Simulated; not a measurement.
A run: WC with a change (uniaxial strain ε_xx = −0.50 %); plane-wave PAW DFT at the r2SCAN level (500 eV), no spin-orbit coupling.

Input:

Input:
```yaml
crystal:
  lattice:
    - [2.898114558, 0, 0]
    - [-1.449057279, 2.5224530958, 0]
    - [0, 0, 2.8353576397]
  atoms:
    - { symbol: W, position: [0, 0, 0] }
    - { symbol: C, position: [0.3333333333, 0.6666666667, 0.5] }
basis: { ecutwfc: 500, ecutrho_ratio: 4, xc_grid: 4, fft_grid_basis: typed }
kpoints: { mp_grid: { grid: [23, 23, 20] } }
hamiltonian:
  xc: r2scan
  dispersion: none
  pseudopotentials: { kind: paw }
scf: { occupations: { method: fermi_dirac, width: 0.1 }, convergence: { dr2_threshold: 0.0000000002 } }
relax: { f_tol: 0.005, max_steps: 50 }
output: { forces: true, stress: true }
checkpoint: { write: state.ck, write_every: 1000 }
```

Output (explanatory and most iteration lines left out):

```
Relaxation: its limit of steps is 50 (relax.max_steps)
Pseudopotential: W, paw, valence charge 14
Pseudopotential: C, paw, valence charge 4
Crystal: 2 atoms, lattice volume = 20.727 Å³
Basis set: ecut = 500 eV, 535 PW (Γ), exchange–correlation on 96×96×96 points (64 copies of the dense FFT grid, shifted against one another)
Bands: 13, of which v1, the nominal top of the filled ones, is band 9 counted from 1 (8 counted from 0)
Symmetry: 4 space group operations
Space group: Amm2 (ITA 38), of the structure as read, at distance tolerance 2.7e-5 Å
k-points: 1584 of 10580 (time reversal used)
Functional: x = r2scan, c = r2scan; τ floored in thin density (d = 2e-4 eV/Å³)
SCF iter   1: F=—  HF=-10649.250091 eV  |F-HF|=—  |Δ(HF+E_count)|=         —  Δρ=1.06e-2  dr2=9.46e-3  dr2_τ=1.84e-1  ethr=1.77e-3  ⟨swp⟩=5.8  Hψ=112981  notcnv=0
SCF iter   2: F=—  HF=-10649.322563 eV  |F-HF|=—  |Δ(HF+E_count)|=   7.25e-2  Δρ=6.60e-3  dr2=3.30e-3  dr2_τ=5.96e-4  ethr=5.26e-5  ⟨swp⟩=2.0  Hψ=47520  notcnv=0
SCF 1 converged in 8 iterations: F = -10649.326214 eV  dr2 = 3.19e-11
relax step   1: F+E_penalty+E_count = -10649.32621420 eV  Δ(F+E_penalty+E_count) = +0.000e0 eV  max|allowed force component| = 2.403e-2 eV/Å  Δτ_max = 0.0000 Å  (8 SCF iters, accepted)
Crystal: 2 atoms, lattice volume = 20.727 Å³
SCF iter   1: F=—  HF=-10649.326217 eV  |F-HF|=—  |Δ(HF+E_count)|=         —  Δρ=1.35e-4  dr2=3.49e-6  dr2_τ=5.28e-5  ethr=1.94e-8  ⟨swp⟩=1.2  Hψ=79779  notcnv=0
SCF iter   2: F=—  HF=-10649.326231 eV  |F-HF|=—  |Δ(HF+E_count)|=   1.38e-5  Δρ=5.30e-5  dr2=3.30e-7  dr2_τ=1.54e-8  ethr=1.94e-8  ⟨swp⟩=2.0  Hψ=32429  notcnv=0
SCF 2 converged in 5 iterations: F = -10649.326232 eV  dr2 = 1.67e-10
relax step   2: F+E_penalty+E_count = -10649.32623153 eV  Δ(F+E_penalty+E_count) = -1.733e-5 eV  max|allowed force component| = 4.394e-3 eV/Å  Δτ_max = 0.0006 Å  (5 SCF iters, accepted)
Crystal: 2 atoms, lattice volume = 20.727 Å³
SCF iter   1: F=—  HF=-10649.326232 eV  |F-HF|=—  |Δ(HF+E_count)|=         —  Δρ=8.70e-7  dr2=1.67e-10  dr2_τ=2.28e-11  ethr=1.00e-12  ⟨swp⟩=2.0  Hψ=121136  notcnv=0
SCF iter   2: F=-10649.326232 eV  HF=-10649.326232 eV  |F-HF|=5.46e-11  |Δ(HF+E_count)|=  3.64e-12  Δρ=5.49e-7  dr2=6.99e-11  dr2_τ=1.95e-11  ethr=1.00e-12  ⟨swp⟩=5.0  Hψ=67976  notcnv=0
SCF 3 converged in 2 iterations: F = -10649.326232 eV  dr2 = 6.99e-11
SCF converged after 2 iterations
Free energy (F): -10649.326232 eV
Internal energy: -10649.317395 eV  (E = F + TS)
E sigma→0 (E₀):  -10649.321813 eV
Entropy (-TS):   -0.008837 eV (-4.418 meV/atom)
Fermi energy:    20.515256 eV
--- Forces (eV/Å), atoms counted from 1 ---
  atom   1  W      0.00000000     0.00439361     0.00000000
  atom   2  C      0.00000000    -0.00439747     0.00000000
--- Stress (GPa, compression-positive) ---
        3.767393       0.000000       0.000000
        0.000000       1.191104       0.000000
        0.000000       0.000000       0.879891
  P = ⅓ Tr σ = 1.9461 GPa (19.461 kbar)
--- Relaxed structure (2 steps of the walk, 2 accepted, 0 SCFs on fresh bases) ---
  atoms:
    - { symbol: W, position: [0.0001208288951656072, 0.00024165779033118664, 0.0] }
    - { symbol: C, position: [0.33321250445483436, 0.6664250089096687, 0.5] }
```

Whether these cells are dynamically stable was not tested. The final runs are not spin-polarised. The cell was made from WC (space group P-6m2, No. 187) by this change: uniaxial strain ε_xx = −0.50 %.
